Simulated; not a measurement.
**LiTaS2, pressure series**

The parent structure is LiTaS$_{2}$ (space group P6_3/mmc, No. 194; a = 3.3568 Å, c = 12.9598 Å; a cell from a computed database, its experimental status unchecked).

Cell and atoms are relaxed at each pressure.

Method: PBE, PAW, 420 eV (spin-orbit coupling left out), earlier PAW set.

Notes on the quantities. enthalpy: H = E + PV relative to the base's energy.

| case | hole mass | enthalpy | shortest interatomic distance |
|---|---|---|---|
| base | 0.62 mₑ (at Γ) | – | 2.500 Å |
| pressure −2 GPa | 0.66 mₑ (at Γ) | -0.20 eV/atom | 2.509 Å |
| pressure −1 GPa | 0.63 mₑ (at Γ) | -0.10 eV/atom | 2.504 Å |
| pressure 0.9 GPa | 0.61 mₑ (at Γ) | +0.09 eV/atom | 2.496 Å |
| pressure 2.1 GPa | 0.61 mₑ (at Γ) | +0.20 eV/atom | 2.491 Å |
| pressure 4.5 GPa | 0.61 mₑ along c, 0.58 mₑ across (at Γ) | +0.43 eV/atom | 2.481 Å |
| pressure 9 GPa | 0.59 mₑ along c, 0.55 mₑ across (at Γ) | +0.85 eV/atom | 2.435 Å |
| pressure 15 GPa | 0.58 mₑ along c, 0.51 mₑ across (at Γ) | +1.38 eV/atom | 2.380 Å |
| pressure 22.5 GPa | 0.58 mₑ along c, 0.46 mₑ across (at Γ) | +2.01 eV/atom | 2.325 Å |
| pressure 30 GPa | 0.55 mₑ along c, 0.42 mₑ across (at Γ) | +2.62 eV/atom | 2.280 Å |

With Ta present, leaving out spin-orbit coupling can change the band edges. The levels and masses belong to the bands next to the band gap. Load acts through the strain it causes; cell and atoms are relaxed under it. Masses are band curvatures over ±0.01 Å⁻¹ around the edge. Whether these cells are dynamically stable was not tested. Competing high-pressure phases were not computed.
